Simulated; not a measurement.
**A computed series for BAs: response to strain**

Take BAs in the zinc blende structure (space group F-43m, No. 216; a = 4.768 Å) as the base. Axes: x, y, z lie along the cube axes.

Strains are applied to the cell and any free atomic positions relax; under biaxial strain the out-of-plane vector relaxes too.

All numbers come from PBEsol, spin-orbit coupling left out.

Candidates:
(a) biaxial strain −1.50 %, plane normal [001], relaxed out of plane
(b) biaxial strain +2.50 %, plane normal [001], relaxed out of plane
(c) biaxial strain +1.00 %, plane normal [001], relaxed out of plane
(d) biaxial strain −2.50 %, plane normal [001], relaxed out of plane
(e) biaxial strain +2.00 %, plane normal [001], relaxed out of plane

Problem. Order them by out-of-plane strain, lowest first.

Solution. (b) biaxial strain +2.50 %, plane normal [001], relaxed out of plane (-1.31 %), (e) biaxial strain +2.00 %, plane normal [001], relaxed out of plane (-1.04 %), (c) biaxial strain +1.00 %, plane normal [001], relaxed out of plane (-0.52 %), (a) biaxial strain −1.50 %, plane normal [001], relaxed out of plane (+0.77 %), (d) biaxial strain −2.50 %, plane normal [001], relaxed out of plane (+1.28 %)

No phonon test of stability was made.
